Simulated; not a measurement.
AgCl: energy against volume

AgCl (rock salt, Fm-3m, 22.087 Å³/atom at rest, cube axes along x, y and z) under an equal strain ε along all three axes. PBE in a plane-wave DFT program (PAW, default set), 420 eV, 10×10×10 Γ-centred mesh, Fermi-Dirac smearing 0.05 eV; ions are relaxed within the symmetry of each cell.

Here V stands for volume and E for E less E0.

```csv
volume (Å³/atom),E less E0 (meV/atom),pressure (GPa)
20.159,?,?
20.789,11.35,2.98
21.108,6.25,2.14
21.431,2.72,1.37
21.758,0.67,0.66
22.087,0.00,0.00
22.420,0.63,-0.60
22.757,2.49,-1.16
23.096,5.48,-1.66
23.439,9.54,-2.13
```

Taking the third-order Birch-Murnaghan form, a cubic in V^(-2/3) for E over the 9 complete rows: With u = V^(-2/3) - 0.127, the rows have u = 0.005265, 0.003929, 0.002610, 0.001308, 0.000031, -0.001230, -0.002475, -0.003696, -0.004902. Least squares gives E = 0.000 - 22.6·u + 402655·u² + 2089742·u³. Residuals (row less fit): 0.002, -0.004, -0.001, 0.006, 0.000, -0.003, -0.001, 0.002, 0.000; standard error 0.004 (degrees of freedom: 5). Its minimum lies at u = 0.000028, so V0 = (0.127028)^(-3/2) = 22.09. There d²E/du² = 805700 and d³E/du³ = 1.254e7, so B0 = (4/9) × 22.09^(-7/3) × 805700 × 0.160218 = 41.9 GPa (the last factor turns the table's units into GPa).

Q: Predict the withheld E at V = 20.159 from the fit, and compare with the calculation.

A: u = 0.008006, so E = 0.000 - 22.6 × 0.008006 + 402655 × 0.008006² + 2089742 × 0.008006³ = 26.700 meV/atom. The calculation gives 26.68 meV/atom, 0.020 meV/atom below the prediction (0.1 % of the range of E in the table). The row lies outside the fitted rows, so this is an extrapolation. The fitted rows scatter only by rounding.

Other structures, which can take over under pressure, weren't tried. Rows are the converged runs of the series near zero and its far end; series whose fitted rows scatter by over a few per cent of the range, as at a crossing or softening among them, aren't shown in this form.
